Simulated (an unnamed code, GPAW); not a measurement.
## Mg3Sb2 (P-3m1, 5 atoms in the cell) computed with different codes at matched settings

Band-structure calculation.

```
CELL_PARAMETERS angstrom
      2.28000    -3.94908     0.00000
      2.28000     3.94908     0.00000
      0.00000     0.00000     7.23000
ATOMIC_POSITIONS crystal
  Mg 0.00000 0.00000 0.00000
  Mg 0.33333 0.66667 0.63400
  Mg 0.66667 0.33333 0.36600
  Sb 0.33333 0.66667 0.22800
  Sb 0.66667 0.33333 0.77200
```

Shared settings, as the unnamed code writes them: kpoints.mp_grid.grid = 5 5 3; scf.occupations.method = fermi_dirac; scf.occupations.width = 0.02 eV. Potentials and cutoffs stand in the table.

| code | model | gap along the path (eV) | smallest direct gap (eV) | cutoff |
|---|---|---|---|---|
| GPAW | PBE, GPAW PAW datasets PBE (gpaw-data 1.0.1) | 0.26 | 1.15 | 800 eV |
| unnamed code | PBE, default PAW files | 0.26 | 1.14 | default |

On the unnamed code's run: spin-orbit coupling is off.

The spread over the programs that give each value: gap along the path within 0.00 eV; smallest direct gap within 0.01 eV.

The gap along the path isn't the crystal's full gap, since the path misses a band edge: on the 5 × 5 × 3 mesh, both codes find a smaller gap of 0.14 eV.

The starting cell has typed, rounded lattice constants, without a prior relaxation at this level.

Left out of this page: Quantum ESPRESSO, CP2K, Elk and SIESTA (not drawn, or without a comparable value).

Keys are those of the unnamed code.
